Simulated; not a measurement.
(SrO)6/(BaO)6 rock salt (001) superlattice on SrO +3.0%, space group P4/nmm.

```yaml
crystal:
  lattice:
    - [3.78380, 0.00000, 0.00000]
    - [0.00000, 3.78380, 0.00000]
    - [0.00000, 0.00000, 32.68353]
  atoms:
    - { symbol: Sr, position: [0.00000, 0.00000, 0.99954] }
    - { symbol: O, position: [0.50000, 0.50000, 0.99994] }
    - { symbol: Sr, position: [0.50000, 0.50000, 0.07773] }
    - { symbol: O, position: [0.00000, 0.00000, 0.07757] }
    - { symbol: Sr, position: [0.00000, 0.00000, 0.15589] }
    - { symbol: O, position: [0.50000, 0.50000, 0.15597] }
    - { symbol: Sr, position: [0.50000, 0.50000, 0.23408] }
    - { symbol: O, position: [0.00000, 0.00000, 0.23400] }
    - { symbol: Sr, position: [0.00000, 0.00000, 0.31224] }
    - { symbol: O, position: [0.50000, 0.50000, 0.31240] }
    - { symbol: Sr, position: [0.50000, 0.50000, 0.39043] }
    - { symbol: O, position: [0.00000, 0.00000, 0.39003] }
    - { symbol: Ba, position: [0.00000, 0.00000, 0.47317] }
    - { symbol: O, position: [0.50000, 0.50000, 0.47038] }
    - { symbol: Ba, position: [0.50000, 0.50000, 0.56266] }
    - { symbol: O, position: [0.00000, 0.00000, 0.56459] }
    - { symbol: Ba, position: [0.00000, 0.00000, 0.65048] }
    - { symbol: O, position: [0.50000, 0.50000, 0.64886] }
    - { symbol: Ba, position: [0.50000, 0.50000, 0.73949] }
    - { symbol: O, position: [0.00000, 0.00000, 0.74111] }
    - { symbol: Ba, position: [0.00000, 0.00000, 0.82731] }
    - { symbol: O, position: [0.50000, 0.50000, 0.82538] }
    - { symbol: Ba, position: [0.50000, 0.50000, 0.91680] }
    - { symbol: O, position: [0.00000, 0.00000, 0.91959] }
```

Method: PBE (plane waves to 420 eV, PAW). Scalar-relativistic, without spin–orbit coupling; PBE gaps are too small against experiment. Its k-point mesh 6×6×1, Fermi–Dirac width 0.01 eV.

Question: List the levels next to the gap at Γ of this cell's own (folded) zone, from the top of the valence band (the table ends after a fixed count of bands, which can cut a degenerate set).

Answer: 
| band | E − E_v (eV) |
|---|---|
| v4 | -0.396 |
| v3 | -0.396 |
| v2 | -0.354 |
| v1 | -0.354 |
| c1 | 2.049 |
| c2 | 2.226 |
| c3 | 2.493 |
| c4 | 2.772 |
